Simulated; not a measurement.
# (MgS)6/(ZnS)6 zinc blende (001) superlattice on MgS (MgS held in this type, which need not be the stable form)

A (001) superlattice of 6 double layers of MgS and 6 of ZnS (both in the zinc blende type), in-plane lattice that of MgS; the cell holds Mg6S12Zn6 (MgS held in this type, which need not be the stable form). Offsets are the edge of ZnS less that of MgS.

Methods: PBE (plane waves to 420 eV, PAW); HSE06 (plane waves to 420 eV, PAW). Geometries and values that name no level are of the first. Spin–orbit coupling is left out; PBE gaps are too small against experiment. Its k-point mesh 6×6×1, Fermi–Dirac width 0.01 eV. HSE06 ran on meshes of its own (4×4×1, 5×5×4); its edges and gaps are taken over the mesh and over extra points off it, mostly where PBE has its edges.

```
Property                                                                                Value
----------------------------------------------------------------------  ---------------------
period                                                                                32.50 Å
in-plane lattice vector                                                               4.029 Å
strain of bulk ZnS held on this lattice, in plane and along the normal  +4.68 %, then -5.60 %
PBE gap of the superlattice over the mesh and listed points off it                    2.13 eV
HSE06 gap of the superlattice over the mesh and listed points off it                  3.27 eV
valence offset, ZnS less MgS (PBE)                                                   +1.01 eV
valence offset, ZnS less MgS (HSE06 edges on the PBE line-up)                        +1.03 eV
```

```yaml
crystal:
  lattice:
    - [4.02922, 0.00000, 0.00000]
    - [0.00000, 4.02922, 0.00000]
    - [0.00000, 0.00000, 32.49859]
  atoms:
    - { symbol: Mg, position: [0.00000, 0.00000, 0.99735] }
    - { symbol: S, position: [0.50000, 0.00000, 0.04114] }
    - { symbol: Mg, position: [0.50000, 0.50000, 0.08496] }
    - { symbol: S, position: [0.00000, 0.50000, 0.12877] }
    - { symbol: Mg, position: [0.00000, 0.00000, 0.17259] }
    - { symbol: S, position: [0.50000, 0.00000, 0.21640] }
    - { symbol: Mg, position: [0.50000, 0.50000, 0.26021] }
    - { symbol: S, position: [0.00000, 0.50000, 0.30403] }
    - { symbol: Mg, position: [0.00000, 0.00000, 0.34785] }
    - { symbol: S, position: [0.50000, 0.00000, 0.39166] }
    - { symbol: Mg, position: [0.50000, 0.50000, 0.43545] }
    - { symbol: S, position: [0.00000, 0.50000, 0.47908] }
    - { symbol: Zn, position: [0.00000, 0.00000, 0.51870] }
    - { symbol: S, position: [0.50000, 0.00000, 0.55830] }
    - { symbol: Zn, position: [0.50000, 0.50000, 0.59781] }
    - { symbol: S, position: [0.00000, 0.50000, 0.63734] }
    - { symbol: Zn, position: [0.00000, 0.00000, 0.67687] }
    - { symbol: S, position: [0.50000, 0.00000, 0.71640] }
    - { symbol: Zn, position: [0.50000, 0.50000, 0.75593] }
    - { symbol: S, position: [0.00000, 0.50000, 0.79546] }
    - { symbol: Zn, position: [0.00000, 0.00000, 0.83500] }
    - { symbol: S, position: [0.50000, 0.00000, 0.87450] }
    - { symbol: Zn, position: [0.50000, 0.50000, 0.91410] }
    - { symbol: S, position: [0.00000, 0.50000, 0.95372] }
```
